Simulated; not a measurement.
**SnS (Cmcm, No. 63, 4 atoms in the cell; start mp-559676; a measured phase of this formula has another space group)**

These are r²SCAN (PAW) values and carry that method's errors.

Settings: plane-wave cutoff 560 eV, 10×10×8 k mesh (along the axes of the cell as run), Fermi–Dirac smearing 0.01 eV, scalar-relativistic PAW data made under PBE.

Cell (relaxed at this level):

```yaml
crystal:
  lattice:
    - [2.04279, -5.90948, 0.00000]
    - [2.04279, 5.90948, 0.00000]
    - [0.00000, 0.00000, 4.08899]
  atoms:
    - { symbol: Sn, position: [0.87214, 0.12786, 0.75000] }
    - { symbol: Sn, position: [0.12786, 0.87214, 0.25000] }
    - { symbol: S, position: [0.65464, 0.34536, 0.75000] }
    - { symbol: S, position: [0.34536, 0.65464, 0.25000] }
```

```
Item                                           Value
-------------------------------------------  -------
band gap                                     0.48 eV
smallest direct gap on the k points sampled  1.19 eV
Γ–Γ gap                                      4.49 eV
```

Note: the cell has widely spaced layers and the level no dispersion term, so their spacing and the moduli can rest on weak binding.

Spin–orbit coupling is not included.

Computed values are for the static lattice.

A start named mp-… is a Materials Project structure, which need not be a measured phase.
